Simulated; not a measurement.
The work function (top / bottom face where they differ) in a series of structures.

Cell A: a slab of Ru (hcp, P6₃/mmc) cut along (0001), 21 atoms, hexagonal cell of 5.44 Å (25.7 Å²), symmetry P3m1, 10.6 Å thick under 16 Å of vacuum, in-plane vectors held at the crystal's; planes from bottom to top: Ru4 × 5 | Br; added, foreign or displaced atoms, above the top plane: Br bound to 3 Ru at 2.62 Å; spin state with PBE: run without spin, k-point mesh 10×10×1.
```xyz
21
Lattice="5.4439 0.0000 0.0000 2.7219 4.7145 0.0000 0.0000 0.0000 26.7547" Properties=species:S:1:pos:R:3 pbc="T T T"
Ru     0.0007     0.0004     8.0907
Ru     2.7213     0.0004     8.0907
Ru     1.3610     2.3565     8.0907
Ru     4.0829     2.3573     8.0994
Ru     5.4453     1.5707    10.1565
Ru     2.7205     1.5707    10.1565
Ru     6.8048     3.9288    10.1548
Ru     4.0829     3.9304    10.1565
Ru    -0.0045    -0.0026    12.3152
Ru     2.7264    -0.0026    12.3152
Ru     1.3610     2.3624    12.3152
Ru     4.0829     2.3573    12.3247
Ru     5.4375     1.5752    14.4840
Ru     2.7283     1.5752    14.4840
Ru     6.8048     3.9288    14.4989
Ru     4.0829     3.9214    14.4840
Ru     0.0087     0.0050    16.5506
Ru     2.7133     0.0050    16.5506
Ru     1.3610     2.3472    16.5506
Ru     4.0829     2.3573    16.5305
Br     1.3610     0.7858    18.6587
```

Cell B: a stack of composition Ru5Br built on Ru (hcp, P6₃/mmc) (0001), with 5 atoms on that crystal's sites, 6 atoms, hexagonal cell of 2.72 Å (6.4 Å²), symmetry P3m1, 10.8 Å thick under 16 Å of vacuum, in-plane vectors held at the crystal's, which squeezes the added Br layer to Br–Br distances of 2.72 Å (a hypothetical full coverage, far denser than real Br layers on metals); planes from bottom to top: Ru × 5 | Br; spin state with PBE: run without spin, k-point mesh 20×20×1.
```
Ru5Br
1.0
    2.72194     0.00000     0.00000
    1.36097     2.35727     0.00000
    0.00000     0.00000    26.75473
Ru Br
5 1
Direct
  0.00000   0.00000   0.30135
  0.66667   0.66667   0.37828
  0.00000   0.00000   0.45896
  0.66667   0.66667   0.54056
  0.00000   0.00000   0.61701
  0.33333   0.33333   0.70632
```

Plane-wave PAW calculations with the program, its default PAW set, cutoff 420 eV, 500 eV for r2SCAN. The structures are at rest with PBE, within the held lattices; other levels are single points on them. Neutral cells; Fermi-Dirac smearing of at most 0.10 eV in the solids, energies taken to zero width. The lattices are those relaxed with PBE or held as stated, so at other levels the solids can be strained, which adds to the spread. Larger cells are relaxed from a start prepared with the learned potential CHGNet till forces fall under 0.03 eV/Å, which some starts already meet. Cells are local rest points, mostly with their start's symmetry. No Hubbard U is applied. Values are for these cell sizes. Spin-orbit coupling is left out. A dispersion term ran beside these levels; it doesn't touch the electrons. Vacuum level less Fermi level; the slabs are metallic.

Problem. Predict the work function (top / bottom face where they differ) (eV) of each cell with r2SCAN.

Solution. 
| system | r2SCAN |
|---|---|
| A | 4.64 / 4.99 |
| B | 4.05 / 5.00 |

With r2SCAN the top face's value of A exceeds that of B by 0.59 eV.

Problem. And at the other levels?

Solution. 
| cell | PBE |
|---|---|
| A | 4.53 / 4.98 |
| B | 3.91 / 4.99 |

With PBE the top face's value of A exceeds that of B by 0.62 eV.
